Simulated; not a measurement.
```xyz
2
Lattice="-0.0471 2.9362 2.9362 2.9362 -0.0471 2.9362 2.9362 2.9362 -0.0471" Properties=species:S:1:pos:R:3 pbc="T T T"
In    -0.0078    -0.0078    -0.0078
P      1.4641     1.4641     1.4641
```

The numbers are results of PBE with spin-orbit coupling, rigid bands (plane waves, PAW), not measurements. Condition of this run: biaxial stress in (111) of -2 GPa (compression positive) (the target of the relaxation). Cell: cell and atoms relaxed with PBEsol, then loaded as said.

**Question.** What conductivity effective mass do dilute holes have at 300 K, taken from the conductivity averaged over directions?

**Answer.** 0.34 mₑ. This is an average: under this stress the holes are much lighter along [111] than in the (111) plane.

**Question.** What conductivity effective mass do dilute electrons have at 300 K?

**Answer.** 0.056 mₑ.

**Question.** And the band gap?

**Answer.** 0.45 eV at this level; semilocal functionals usually fall short of the measured gap.

Rigid bands, one relaxation time for all states, no polarons. Geometry: cell and atoms relaxed with PBEsol.
